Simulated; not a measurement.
Substrate model: Si(111) 1x1 surface, 6 top atoms, 3 bilayers, bottom bilayer H-capped and fixed, every top atom capped by H; cell 11.5 x 6.6 Å; one H replaced by OH; about 9 Å thick over its heavy atoms, 18 atoms held. These are PBE-D3(BJ) (plane waves to 420 eV, PAW) values and carry that method's errors. Sampling: 1x2x1 k points. The slab states were run without spin polarisation. No spin-orbit coupling. Slab thickness, cell and mesh are as stated and are not converged limits. Energies are static: no zero-point or thermal part. Relaxed states are local minima reached from one prepared geometry each.

One H2O a cell is brought to the surface left by an earlier step (HfCl4 exchanges a ligand with a surface O-H group and HCl forms), after HCl has left. Relaxed result near the molecule:

```
atom    x (Å)  y (Å)   z (Å)
------  -----  -----  ------
H(15)   1.920  3.346  11.013
H(45)   7.677  0.019  11.010
O(47)   5.763  3.370  11.154
Hf(a0)  5.745  3.331  13.057
Cl(a1)  3.696  4.497  13.406
Cl(a2)  7.760  4.411  13.561
Cl(a4)  5.817  0.979  13.347
O(b0)   5.417  3.113  15.443
H(b1)   5.401  2.157  15.631
H(b2)   4.515  3.446  15.605
```

Problem. What is the adsorption energy against the free H2O and the slab before, and how much of it is dispersion?

Solution. -0.64 eV (negative: bound); the D3 term gives -0.15 eV of it. Bonds to the surface: Hf(a0)-O(b0) 2.42 Å.
